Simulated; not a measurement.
Start from MoS2 in the 2H-MoS2 type structure (space group P6_3/mmc, No. 194; a = 3.149 Å, c = 12.090 Å; layered, stacked along the Cartesian z axis).

The other end (x = 1) is MoSe2 (space group P6_3/mmc, No. 194; layered, stacked along the Cartesian z axis): 19.74 Å³/atom, gap 0.75 eV.

Method: DFT with PBE-D3(BJ), PAW potentials and a 420 eV plane-wave cutoff, scalar-relativistic without spin-orbit coupling.

Before the change:

The shortest interatomic distance is 2.400 Å.

One thing is altered: a fraction x = 0.25 of the S sites is given to Se, ordered in a cell of 12 atoms (starting symmetry Pmm2) and fully relaxed.

Starting cell:

```yaml
crystal:
  lattice:
    - [-3.18584, 0.00000, 0.00000]
    - [0.00000, -5.51804, 0.00000]
    - [0.00000, 0.00000, 12.23029]
  atoms:
    - { symbol: Mo, position: [0.00000, 0.66667, 0.25000] }
    - { symbol: Mo, position: [0.50000, 0.16667, 0.25000] }
    - { symbol: Mo, position: [0.50000, 0.83333, 0.75000] }
    - { symbol: Mo, position: [0.00000, 0.33333, 0.75000] }
    - { symbol: S, position: [0.00000, 0.66667, 0.62049] }
    - { symbol: Se, position: [0.50000, 0.16667, 0.62049] }
    - { symbol: S, position: [0.50000, 0.83333, 0.12049] }
    - { symbol: S, position: [0.00000, 0.33333, 0.12049] }
    - { symbol: S, position: [0.50000, 0.83333, 0.37951] }
    - { symbol: S, position: [0.00000, 0.33333, 0.37951] }
    - { symbol: S, position: [0.00000, 0.66667, 0.87951] }
    - { symbol: Se, position: [0.50000, 0.16667, 0.87951] }
```

Problem. What happens to the shortest interatomic distance and gap character?

Solution. The shortest interatomic distance shrinks by 0.009 Å to 2.391 Å; the gap character (in this cell's own zone, which can be folded) is indirect, Γ → Z–U (38 % along).

Each cell is one ordered arrangement of few atoms, which overstates ordering effects compared with a random alloy. No phonon test of stability was made. k-point labels follow each cell's own Brillouin zone. The relaxed alloy cell has its axes reordered, with the layers stacked along b (12.285 Å), so Z and U lie in the plane of the layers.
